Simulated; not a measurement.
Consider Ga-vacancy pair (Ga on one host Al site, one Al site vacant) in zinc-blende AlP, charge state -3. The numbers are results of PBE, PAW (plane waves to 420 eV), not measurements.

64-site cell at the relaxed PBE lattice, a 2×2×2 k-point mesh shifted by half a step, smearing 0.01 eV, spin-restricted, no finite-size correction. Energies are static. The charge state is imposed; whether it is stable for some Fermi level was not computed. Forms of the defect that were not tried may lie lower.

Barriers: single points on a 3×3×3 k-point mesh shifted by half a step at the bands' geometries.

The step: one Al atom jumps into the vacancy from a nearby Al site (Ga-vacancy distance between ideal sites 3.89 → 6.75 Å); the atom moves 3.72 Å along (0.48, 0.00, -0.48) of the unit cell; the moving atom starts with neighbours P at 2.33, P at 2.41, 2 P at 2.42 Å and ends with P at 2.33, P at 2.41, 2 P at 2.42 Å.

Q: What migration barrier of this step does PBE, PAW give?

A: 1.62 eV, and 1.63 eV for the way back. At the saddle the moving atom has neighbours P at 2.27, 2 P at 2.65, 2 P at 2.68 Å. The saddle point's order was not checked.
